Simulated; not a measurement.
Functionals compared on the (11-21) surface of beta Si3N4 in its 1x1 cell (cut with top plane 2 Si, bottom plane 2 Si), outermost plane spacing 0.19 Å in the ideal cut (in the relaxation 2 N–Si, 2 Si–Si bonds formed; N ended outermost), in the program (plane waves, PAW). The structure was relaxed with PBE; the other rows are single points on it, each with its references at the same level. Cutoff 420 eV (500 eV for r2SCAN). Ionisation potential less electron affinity is the bulk band gap; PBE's edges come from a band calculation, the others move with the bulk's levels on the slab's mesh. HSE06 used the coarser mesh 2x2x1.

Set-up: 70 atoms, N40Si30, 11.1 Å thick at the start; mesh 4x4x1; 0.025 eV smearing; dipole correction on; all atoms relaxed; symmetry of the start imposed; no spin, no spin-orbit, no U. These notes are the PBE run's.

A dash marks a value that is undefined for that row or was read on another mesh.

| functional | surface energy (J/m²) | ionisation potential (eV) | electron affinity (eV) | gap of the slab on its k-mesh (eV) | highest filled level below the top vacuum level (eV) | rough cost of the single point |
|---|---|---|---|---|---|---|
| PBE | 2.73 | 5.84 | 1.59 | 1.74 | 5.46 | – |
| LDA | 3.06 | 6.13 | 2.05 | 1.72 | 5.77 | around 3 core-minutes (rough) |
| PBEsol | 2.89 | 5.88 | 1.76 | 1.75 | 5.53 | around 4 core-minutes (rough) |
| RPBE | 2.56 | 5.73 | 1.39 | 1.77 | 5.33 | roughly 4 core-minutes |
| r2SCAN | 3.03 | 6.11 | 1.21 | 2.13 | 5.66 | roughly 6 core-minutes |
| HSE06 | 3.00 | 6.71 | 1.00 | – | – | about 70 core-minutes (a rough figure) |

The program is an electronic-structure code.
